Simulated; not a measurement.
Start of a relaxation of rock-salt ZrN (1 1 1) on anatase TiO2 (1 1 0) (film strained to the substrate, started from cuts of the bulks and a machine-learned relaxation; slabs O20Ti10 and N12Zr12, which can lie off the formulas), prepared with a machine-learned potential:

```
CELL_PARAMETERS angstrom
      5.37225     0.00000    -0.01882
      2.68613     4.85035     0.03589
     -1.21135     1.45696    25.95650
ATOMIC_POSITIONS crystal
  O  0.12043 0.89445 0.02576
  O  0.69775 0.38842 0.09149
  O  0.08184 0.55283 0.09119
  O  0.54252 0.11899 0.02608
  O  0.69549 0.87502 0.14136
  O  0.22953 0.34773 0.19635
  O  0.64010 0.52354 0.19664
  O  0.12911 0.02763 0.14113
  O  0.25586 0.83251 0.24973
  O  0.77762 0.31035 0.30199
  O  0.18829 0.48412 0.30152
  O  0.67149 0.00471 0.24772
  O  0.79155 0.79304 0.35268
  O  0.32835 0.27395 0.40549
  O  0.73227 0.45555 0.40852
  O  0.20461 0.96251 0.35698
  O  0.37564 0.78429 0.46805
  O  0.85252 0.21499 0.51567
  O  0.25011 0.44261 0.50566
  O  0.78165 0.92108 0.45720
  Ti 0.36930 0.49523 0.05122
  Ti 0.89522 0.97355 0.09547
  Ti 0.91363 0.45475 0.14993
  Ti 0.44129 0.93667 0.20118
  Ti 0.46446 0.41491 0.25506
  Ti 0.98884 0.89538 0.30678
  Ti 0.00823 0.37507 0.36103
  Ti 0.54177 0.86708 0.41094
  Ti 0.56101 0.34182 0.46801
  Ti 0.09352 0.82256 0.51052
  N  0.17222 0.77893 0.59033
  N  0.85216 0.44799 0.60527
  N  0.52363 0.09864 0.60311
  N  0.22814 0.40463 0.69896
  N  0.89336 0.07083 0.69908
  N  0.55227 0.73869 0.69834
  N  0.26457 0.03498 0.80296
  N  0.92990 0.69963 0.80258
  N  0.60089 0.36459 0.80274
  N  0.31215 0.66467 0.91004
  N  0.97848 0.32537 0.90939
  N  0.63868 0.99730 0.90885
  Zr 0.18970 0.09034 0.63389
  Zr 0.86450 0.76354 0.63932
  Zr 0.51608 0.43433 0.63331
  Zr 0.24447 0.71881 0.74946
  Zr 0.90851 0.38578 0.74802
  Zr 0.57445 0.05396 0.74828
  Zr 0.28632 0.34839 0.85549
  Zr 0.95358 0.01434 0.85564
  Zr 0.61894 0.68164 0.85552
  Zr 0.33553 0.97978 0.96302
  Zr 0.99240 0.64838 0.95805
  Zr 0.66921 0.30340 0.95934
```

Calculation: PBE (plane waves to 420 eV, PAW). Spin–orbit coupling is left out; the runs are not spin-polarised. Its k-point mesh 6×6×1, Fermi–Dirac width 0.05 eV.

Held fixed: cell quantities a, b, gamma; free forces relaxed under 0.04 eV/Å.

Task: What does it relax into, and how much energy is released?

Result: The energy falls by 2.137 eV, and the end has space group P1.

```
CELL_PARAMETERS angstrom
      5.37205     0.00027    -0.05008
      2.68598     4.85055     0.01251
     -1.36233     1.41570    25.93698
ATOMIC_POSITIONS crystal
  O  0.11023 0.87970 0.01459
  O  0.65029 0.40863 0.09267
  O  0.03733 0.59053 0.09352
  O  0.56740 0.09584 0.03190
  O  0.64768 0.90469 0.14544
  O  0.18432 0.37003 0.19858
  O  0.59543 0.54701 0.19819
  O  0.08315 0.05751 0.14351
  O  0.20410 0.85492 0.25079
  O  0.73235 0.33569 0.30319
  O  0.14476 0.50775 0.30315
  O  0.62143 0.02628 0.25084
  O  0.75345 0.81935 0.35471
  O  0.28143 0.30100 0.40672
  O  0.68641 0.48319 0.40794
  O  0.16545 0.98958 0.35646
  O  0.31551 0.81606 0.46533
  O  0.80456 0.25987 0.51418
  O  0.24747 0.45944 0.50967
  O  0.72868 0.94915 0.45928
  Ti 0.32816 0.48667 0.04892
  Ti 0.83011 0.98899 0.09837
  Ti 0.86810 0.46767 0.14846
  Ti 0.38420 0.95786 0.20131
  Ti 0.41530 0.43621 0.25197
  Ti 0.93862 0.92120 0.30393
  Ti 0.96136 0.40394 0.35539
  Ti 0.49086 0.88968 0.40659
  Ti 0.51222 0.36383 0.45889
  Ti 0.04770 0.86171 0.50930
  N  0.18283 0.78840 0.58909
  N  0.89651 0.41300 0.61054
  N  0.56570 0.06177 0.60906
  N  0.26791 0.37765 0.70449
  N  0.96785 0.02036 0.70569
  N  0.61338 0.72492 0.70521
  N  0.32318 0.00984 0.80363
  N  0.99086 0.67312 0.80424
  N  0.65776 0.33937 0.80429
  N  0.37535 0.63827 0.90927
  N  0.03793 0.29643 0.90914
  N  0.69045 0.98401 0.91042
  Zr 0.23367 0.06207 0.64218
  Zr 0.91559 0.72144 0.64449
  Zr 0.54914 0.39700 0.57746
  Zr 0.30799 0.68625 0.75177
  Zr 0.96257 0.35658 0.75141
  Zr 0.63117 0.03374 0.75080
  Zr 0.35415 0.31678 0.85775
  Zr 0.01171 0.99498 0.85795
  Zr 0.67649 0.65736 0.85742
  Zr 0.38590 0.95901 0.96604
  Zr 0.05198 0.62487 0.95116
  Zr 0.73603 0.26307 0.96501
```
